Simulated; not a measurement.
Cell of Ge/AlAs (001) superlattice on Ge, mixed-anion interfaces in a 1x2 pattern, relaxed at this level with a, b, angles of the cell held:

```xyz
48
Lattice="4.0777 0.0000 0.0000 0.0000 8.1553 0.0000 0.0000 0.0000 34.3809" Properties=species:S:1:pos:R:3 pbc="T T T"
As     2.0388     0.0000    34.4006
Ge     2.0388     4.0777    -0.0611
Ge     2.0388     2.0924     1.4493
Ge     2.0388     6.0629     1.4493
Ge     0.0000     2.0070     2.8857
Ge     0.0000     6.1483     2.8857
Ge     0.0000     0.0000     4.3517
Ge     0.0000     4.0777     4.2895
Ge     2.0388     0.0000     5.7845
Ge     2.0388     4.0777     5.7390
Ge     2.0388     2.0519     7.1990
Ge     2.0388     6.1034     7.1990
Ge     0.0000     2.0512     8.6380
Ge     0.0000     6.1041     8.6380
Ge     0.0000     0.0000    10.0583
Ge     0.0000     4.0777    10.0945
Ge     2.0388     0.0000    11.4929
Ge     2.0388     4.0777    11.5355
Ge     2.0388     2.0169    12.9542
Ge     2.0388     6.1384    12.9542
Ge     0.0000     2.0803    14.3884
Ge     0.0000     6.0750    14.3884
Ge     0.0000     0.0000    15.7801
Ge     0.0000     4.0777    15.8639
As     2.0388     0.0000    17.2946
Ge     2.0388     4.0777    17.2687
Al     2.0388     2.0698    18.6988
Al     2.0388     6.0855    18.6988
As     0.0000     2.0108    20.1276
As     0.0000     6.1445    20.1276
Al     0.0000     0.0000    21.5768
Al     0.0000     4.0777    21.5240
As     2.0388     0.0000    22.9963
As     2.0388     4.0777    22.9545
Al     2.0388     2.0501    24.3966
Al     2.0388     6.1052    24.3966
As     0.0000     2.0505    25.8216
As     0.0000     6.1048    25.8216
Al     0.0000     0.0000    27.2258
Al     0.0000     4.0777    27.2592
As     2.0388     0.0000    28.6465
As     2.0388     4.0777    28.6894
Al     2.0388     2.0193    30.0892
Al     2.0388     6.1360    30.0892
As     0.0000     2.0326    31.5169
As     0.0000     6.1227    31.5169
Al     0.0000     0.0000    32.9335
Al     0.0000     4.0777    32.9465
```

The numbers are results of PBE (plane waves to 420 eV, PAW), not measurements. Scalar-relativistic, without spin–orbit coupling. Its k-point mesh 8×4×1, Fermi–Dirac width 0.01 eV.

Q: Give the plane-averaged electrostatic potential energy of an electron along the normal (the smooth PAW potential), about its mean over the cell.

A: (z (Å), V (eV)): (0.000, 0.38); (0.287, 0.46); (0.573, 0.25); (0.860, -0.21); (1.146, -0.99); (1.433, -1.58); (1.719, -1.21); (2.006, -0.52); (2.292, -0.48); (2.579, -1.13); (2.865, -1.64); (3.152, -1.24); (3.438, -0.53); (3.725, -0.47); (4.011, -1.10); (4.298, -1.60); (4.584, -1.21); (4.871, -0.47); (5.157, -0.41); (5.444, -1.05); (5.730, -1.60); (6.017, -1.23); (6.303, -0.50); (6.590, -0.43); (6.876, -1.05); (7.163, -1.60); (7.449, -1.24); (7.736, -0.49); (8.022, -0.40); (8.309, -1.01); (8.595, -1.58); (8.882, -1.25); (9.168, -0.50); (9.455, -0.40); (9.741, -0.99); (10.028, -1.57); (10.314, -1.26); (10.601, -0.51); (10.887, -0.39); (11.174, -0.97); (11.460, -1.56); (11.747, -1.26); (12.033, -0.49); (12.320, -0.37); (12.606, -0.94); (12.893, -1.56); (13.179, -1.29); (13.466, -0.54); (13.752, -0.41); (14.039, -0.95); (14.325, -1.57); (14.612, -1.31); (14.898, -0.56); (15.185, -0.40); (15.471, -0.91); (15.758, -1.48); (16.044, -1.14); (16.331, -0.31); (16.617, 0.05); (16.904, 0.30); (17.334, 0.45); (17.620, 0.30); (17.907, 0.07); (18.193, 0.47); (18.480, 0.95); (18.766, 1.07); (19.053, 0.82); (19.339, 0.24); (19.626, 0.68); (19.912, 1.84); (20.199, 2.19); (20.485, 1.25); (20.772, 0.23); (21.058, 0.49); (21.345, 0.97); (21.631, 1.05); (21.918, 0.76); (22.204, 0.18); (22.491, 0.70); (22.777, 1.86); (23.064, 2.13); (23.350, 1.14); (23.637, 0.17); (23.923, 0.50); (24.210, 0.96); (24.496, 1.01); (24.783, 0.70); (25.069, 0.14); (25.356, 0.75); (25.642, 1.90); (25.929, 2.08); (26.215, 1.04); (26.502, 0.12); (26.788, 0.53); (27.075, 0.95); (27.361, 0.98); (27.648, 0.64); (27.934, 0.12); (28.221, 0.81); (28.507, 1.93); (28.794, 2.02); (29.080, 0.94); (29.367, 0.09); (29.654, 0.55); (29.940, 0.95); (30.227, 0.96); (30.513, 0.60); (30.800, 0.11); (31.086, 0.88); (31.373, 1.98); (31.659, 1.98); (31.946, 0.87); (32.232, 0.10); (32.519, 0.59); (32.805, 0.95); (33.092, 0.92); (33.378, 0.54); (33.665, -0.06); (33.951, -0.03); (34.238, 0.25)
